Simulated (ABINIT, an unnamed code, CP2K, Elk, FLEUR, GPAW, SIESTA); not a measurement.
**Code comparison for AlN (F-43m, 2 atoms in the cell)**

Self-consistent single point.

```
AlN
1.0
    0.00000     2.19382     2.19382
    2.19382     0.00000     2.19382
    2.19382     2.19382     0.00000
Al N
1 1
Direct
  0.00000   0.00000   0.00000
  0.75000   0.75000   0.75000
```

Shared settings, as the unnamed code writes them: kpoints.mp_grid.grid = 9 9 9; scf.occupations.method = fermi_dirac; scf.occupations.width = 0.0037 Ry. Potentials and cutoffs stand in the table.

```tsv
code	model	gap on the mesh (eV)	cutoff
SIESTA	LDA PW92, numerical atomic orbitals DZP, PseudoDojo LDA standard norm-conserving potentials (rewritten from UPF to PSML)	3.442	grid 350 Ry
unnamed code	LDA (PW92), default PAW files made with PBE	3.418	30.9 Ry
Elk	LDA (PW92), all-electron FP-LAPW, Elk's shipped species files, default APW+lo basis	3.424	rgkmax 7
GPAW	LDA (Perdew-Wang 92), GPAW PAW datasets LDA (gpaw-data 1.0.1)	3.413	950 eV
FLEUR	LDA (Perdew-Zunger), all-electron FLAPW (FLEUR), scalar-relativistic valence	3.421	Kmax 4.5 1/bohr
ABINIT	LDA (PW92), PAW (JTH v2.0 LDA PAW)	3.406	26 Ha
CP2K	LDA (Pade form), GPW, DZVP-MOLOPT-SR-GTH basis, GTH-PADE potentials (GTH_POTENTIALS)	3.423	grid 400 Ry
```

Gaps are read on the mesh. This odd mesh misses the X point, where zincblende AlN has its conduction band minimum, so all the gaps lie above the true indirect gap (Γ to X) of this cell.

The spread over the programs that give each value: gap on the mesh within 0.036 eV.

SIESTA and CP2K use small atom-centred bases, whose incompleteness enters pressures, forces and empty levels differently from a plane-wave cutoff. Elk and FLEUR treat all electrons, but the usual bases taken here (sphere radii, linearisation, local orbitals, empty states) were not tested for convergence, so the values are no reference for the others.

The starting cell comes from a database of computed structures (which also holds hypothetical and non-ambient phases and stackings), without a prior relaxation at this level. Its lattice was rescaled by a random factor within 2.5 % of one.

Keys are those of the unnamed code.
